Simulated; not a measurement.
For TeO₂ (12 atoms in the cell; start mp-561224; relaxed to P4₁2₁2, No. 92, under LDA and to a slightly orthorhombic P2₁2₁2₁ cell, No. 19, under r²SCAN), LDA (plane waves, PAW) gives:

| Property | Result |
|---|---|
| cohesive energy | 4.93 eV/atom |
| band gap | 2.94 eV |

Q: What does r²SCAN (PAW) give for the same quantities?

A: 
- cohesive energy: 3.72 eV/atom (falls by 1.21 eV/atom)
- band gap: 3.44 eV (rises by 0.50 eV)

Changes are worked out from the printed values.

Unless a cell is named, each level is at its own relaxed cell (LDA 13.82, r²SCAN 15.07 Å³/atom).

Levels without +SOC leave out spin–orbit coupling, which shifts energies and cells of such heavy elements.

Levels without +SOC have no spin–orbit coupling; where heavier elements are present it shifts gaps, mostly down, and can invert bands. Density-functional gaps are differences of (generalised) Kohn–Sham levels.

Caveats: the relaxation could not lower the start's symmetry, so the cell can be a saddle point above a distorted one (LDA, r²SCAN). The program's density-functional and Hartree–Fock values are scalar-relativistic unless marked +SOC, with PAW data made under PBE.

A start named mp-… is a Materials Project structure, which need not be a measured phase.
